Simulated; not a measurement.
Consider a (111) superlattice of 4 double layers of AlAs and 14 of InAs (both in the zinc blende type), in-plane lattice that of InAs; the cell holds Al4As18In14.

The numbers are results of PBE (plane waves to 420 eV, PAW), not measurements. Spin–orbit coupling is left out; PBE gaps are too small against experiment. Its k-point mesh 9×9×1, Fermi–Dirac width 0.01 eV.

Question: Predict its period and gap.

Answer: 
- period = 62.78 Å
- in-plane lattice vector = 4.375 Å
- strain of bulk AlAs held on this lattice, in plane and along the normal = +8.01 %, then -3.35 %
- PBE gap of the superlattice over the mesh and listed points off it = under 0.05 eV, a closing that PBE's small gaps can cause
- slope of the mean potential energy in AlAs = -2.0 MV/cm × e
- slope of the mean potential energy in InAs = +0.2 MV/cm × e
